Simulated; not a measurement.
Unnamed-code run on YbC2 (I4/mmm, 3 atoms in the cell): self-consistent single point.

Computed with LDA (PW92) with spin-orbit coupling, PAW files made with PBE (plane waves; the unnamed code).

```xyz
3
Lattice="-1.9079 1.9079 3.2138 1.9079 -1.9079 3.2138 1.9079 1.9079 -3.2138" Properties=species:S:1:pos:R:3 pbc="T T T"
Yb     0.0000     0.0000     0.0000
C      0.0000     0.0000     3.8442
C      0.0000     0.0000     2.5834
```

Reference input (self-consistent single point, DFT, LDA (PW92), plane waves, PAW files made with PBE): kpoints.mp_grid.grid = 8 8 8; hamiltonian.xc = lda; hamiltonian.pseudopotentials = {kind: paw} (the program's default PAW files); scf.occupations.method = fermi_dirac; scf.occupations.width = 0.01 eV. This run's input differs from it in these lines:

Unnamed-code input:
```diff
@@ -14,3 +14,6 @@
   xc: lda
-  pseudopotentials: { kind: paw }
+  pseudopotentials: { kind: paw_fr }
+magnetization:
+  noncollinear: true
+  spin_orbit: true
 scf:
```

Output, abridged:

```
SCF iter   1: F=—  HF=-14065.553764 eV  |F-HF|=—  |Δ(HF+E_count)|=         —  Δρ=2.35e-1  dr2=3.00e1  dr2_m=0.00e0 (ungated)  ethr=3.10e-3  |M|=0.00e0 ∫|m|=0.00e0 μB  |m|>n=0.0e0 m-floor=0.0e0 τ_xc=0.0e0  β_m=0.30  ⟨swp⟩=7.2  Hψ=6899  notcnv=0
all-band conjugate gradients solve this SCF's bands
preconditioner: auto → Kerker (q_TF=auto, 2.561 Å⁻¹)
spin=Noncollinear: Kerker preconditioning applied to the charge; magnetization (m_x, m_y, m_z) channels mix plain (no charge-response kernel on spin).
   [... lines left out ...]
SCF iter  14: F=—  HF=-14062.030095 eV  |F-HF|=—  |Δ(HF+E_count)|=   3.33e-7  Δρ=2.71e-5  dr2=3.14e-7  dr2_m=0.00e0 (ungated)  ethr=1.15e-8  |M|=0.00e0 ∫|m|=0.00e0 μB  |m|>n=0.0e0 m-floor=0.0e0 τ_xc=0.0e0  β_m=0.51  ⟨swp⟩=1.0  Hψ=1092  notcnv=0  defer=176
SCF iter  15: F=-14062.030095 eV  HF=-14062.030095 eV  |F-HF|=8.35e-9  |Δ(HF+E_count)|=   2.06e-8  Δρ=2.32e-6  dr2=2.39e-9  dr2_m=0.00e0 (ungated)  ethr=3.13e-10  |M|=0.00e0 ∫|m|=0.00e0 μB  |m|>n=0.0e0 m-floor=0.0e0 τ_xc=0.0e0  ⟨swp⟩=16.4  Hψ=7833  notcnv=0
SCF 1 converged in 15 iterations: F = -14062.030095 eV  dr2 = 2.39e-9
Magnetization: |M| = 0.0000 μB,  M = (+0.0000, +0.0000, +0.0000) μB
Absolute magnetization: 0.0000 μB (∫|m|)
  site 0: m = (+0.0000, +0.0000, +0.0000) μB, |m| = 0.0000 μB  (R = 1.07 Å)
  site 1: m = (+0.0000, +0.0000, +0.0000) μB, |m| = 0.0000 μB  (R = 0.52 Å)
  site 2: m = (+0.0000, +0.0000, +0.0000) μB, |m| = 0.0000 μB  (R = 0.52 Å)
Free energy (F): -14062.030095 eV
Internal energy: -14062.028614 eV  (E = F + TS)
E sigma→0 (E₀):  -14062.029355 eV
Entropy (-TS):   -0.001481 eV (-0.494 meV/atom)
Fermi energy:    10.201322 eV
--- Forces (eV/Å), atoms counted from 1 ---
  atom   1  Yb     0.00000000     0.00000000    -0.00000000
  atom   2  C     -0.00000000    -0.00000000     1.31756561
  atom   3  C      0.00000000    -0.00000000    -1.31756561
--- Stress (GPa, compression-positive) ---
      -11.196012      -0.000000       0.000000
       -0.000000     -11.196012       0.000000
        0.000000       0.000000     -12.003612
  P = ⅓ Tr σ = -11.4652 GPa (-114.652 kbar)
  The stress holds the Pulay correction. Without it, at fixed plane waves, as pw.x and ABINIT print it: P = -11.7181 GPa
```

The run converged in 15 iterations. It had no starting moments and its exchange-correlation magnetic field was held at zero, so the zero moments are imposed, not found: a magnetic state of the Yb 4f shell wasn't tried. Against the reference run the pressure goes from -10.57 to -11.47 GPa and the largest force goes from 1.072 to 1.318 eV/Å.

The starting cell comes from a database of computed structures (which also holds hypothetical and non-ambient phases and stackings), without a prior relaxation at this level. With a pressure of about -11 GPa the cell is away from its equilibrium volume at this level. Forces in this geometry exceed 1 eV/Å. The unnamed code's pressure includes its estimate of the finite-basis (Pulay) stress.
